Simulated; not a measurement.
WSi2: alloy series

The reference is WSi2 (space group I4/mmm, No. 139).

```
WSi2
1.0
   -1.60576     1.60576     3.90206
    1.60576    -1.60576     3.90206
    1.60576     1.60576    -3.90206
W Si
1 2
Direct
  0.00000   0.00000   0.00000
  0.33486   0.33486   0.00000
  0.66514   0.66514   0.00000
```

The other end (x = 1) is Os₂W (space group I4/mmm, No. 139; a hypothetical phase, not in the database extracts checked): 15.05 Å³/atom, gap zero; this end may not be an ambient phase.

Os replaces a fraction x of Si; each row is one arrangement (x, atoms in the cell, starting space group or random), fully relaxed.

Level of theory: plane-wave PAW DFT at the r2SCAN level (unnamed code 500 eV), scalar-relativistic without spin-orbit coupling.

Notes on the quantities. deviation of the volume from the linear: Vegard-type) interpolation.

```csv
case,deviation of the volume from the linear,density
base,–,9.90 g/cm³
"x(Os) = 0.375, 12 atoms, Pmm2",-0.8 %,14.39 g/cm³
"x(Os) = 0.5, 12 atoms, Pnma",-1.0 %,15.79 g/cm³
"x(Os) = 0.625, 12 atoms, P4mm",-2.8 %,17.45 g/cm³
```

Each cell is one ordered arrangement of few atoms, which overstates ordering effects compared with a random alloy. No phonon test of stability was made. All final runs are without spin polarisation. Under x(Os) = 0.375, 12 atoms, Pmm2, x(Os) = 0.5, 12 atoms, Pnma and x(Os) = 0.625, 12 atoms, P4mm the cell changed shape so far that it is another structure.
